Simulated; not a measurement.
**Cu on the 1x1 (100) surface of fcc Cu, one in a 1x1 cell, started at the site 'hollow Cu-Cu-Cu-Cu over Cu at depth 1.8 Å'**

Calculation: PBE (plane waves to 420 eV, PAW).

Slab: 5 atoms, 5.3 Å thick at the start under the adsorbate (thin: gaps and levels are the slab's own); k 12x12x1, smearing 0.1 eV, dipole-corrected; 2 atoms held, the rest relaxed; held to the start's symmetry, so lower structures may exist; no spin, no spin-orbit, no U, no dispersion correction. At the end it is bonded to 4 Cu. In PBE it is, or lies within 0.03 eV of, the lowest of the starts that converged.

```yaml
adsorption energy against an atom of fcc Cu: -0.015 eV
work_function_of_the_top_face: 4.50 eV
change_of_the_work_function: -0.049 eV
change_of_the_step_from_the_bottom_to_the_top_vacuum_level_against_the_clean_slab: 0.001 eV
energy_released_by_relaxation: 0.11 eV
height of the binding atom over the mean of the host atoms within 0.3 Å of the top one: 1.756 Å
nearest_host_atoms_of_the_binding_atom: Cu at 2.53 Å, Cu at 3.57 Å, Cu at 5.69 Å
largest_move_of_a_host_atom: 0.05 Å
cost: roughly 2.0 core-minutes
```

A negative adsorption energy means that the adsorbate is more stable on the surface than in its reference.
